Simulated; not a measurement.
Relaxed 54-atom cells of (Al,Ga)N in the zinc blende type, of low symmetry and without long-range order, with the end members in the same type and cell. The zinc blende type need not be the stable form of AlN and GaN, so that mixing against the stable forms can cost more. Here −b is the interaction parameter Ω of a regular solution. Left out are ordered and sheared cells and those that changed their type; one cell stands for each fraction.

Computed with PBE (plane waves to 420 eV, PAW). No spin–orbit coupling; PBE gaps are too small against experiment.

```csv
cell,fraction of Ga,mixing enthalpy (meV a mixed site)
AlN,0,0
Al20Ga7N27,0.2593,5
Al19Ga8N27,0.2963,6
Al14Ga13N27,0.4815,4
GaN,1,0
```

### Question
Does y = y0 + (y1 − y0) x − b x (1 − x), with y0 and y1 the end rows describe these rows, with x the second column and y the third?

### Answer
No. With both ends at 0, the formula is symmetric about x = 0.5 and largest there, so a positive mixing enthalpy should be higher at 0.4815 than at 0.2963. The rows fall from 6 to 4 instead, which is more than rounding explains. The cells also differ in arrangement: the short-range order parameter of the nearest shell of metal atoms is −0.14 at 0.4815 (more unlike neighbours than at random), but near 0 in the other two mixed cells. This may lower the enthalpy at 0.4815, so these rows give no reliable Ω.
